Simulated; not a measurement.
Coverage and cell size: N on the (111) surface of fcc Pt, one adsorbate a cell (1x1, 2x1 and 2x2), in each cell the lowest of the starts that converged. Energies against ½ N2(g), without dispersion, zero-point or thermal terms; small cells hold the layer to their symmetry. A negative adsorption energy means that the adsorbate is more stable on the surface than in its reference.

Method: PBE (plane waves to 420 eV, PAW).

```
area an adsorbate, end state  atoms  E_ads (eV)  height (Å)  Δ work function (eV)                             rough cost
----------------------------  -----  ----------  ----------  --------------------  -------------------------------------
7 Å², bonded to 3 Pt              5  (withheld)        1.15                  1.34               roughly 2.1 core-minutes
14 Å², bonded to 3 Pt             9        0.90        1.10                  0.46          around 5 core-minutes (rough)
27 Å², bonded to 3 Pt            17  (withheld)        1.06                  0.09  about 6 core-minutes (a rough figure)
```

Task: Complete the blanks.

Result: 
- 7 Å², bonded to 3 Pt, E_ads (eV): 1.57
- 27 Å², bonded to 3 Pt, E_ads (eV): 0.41
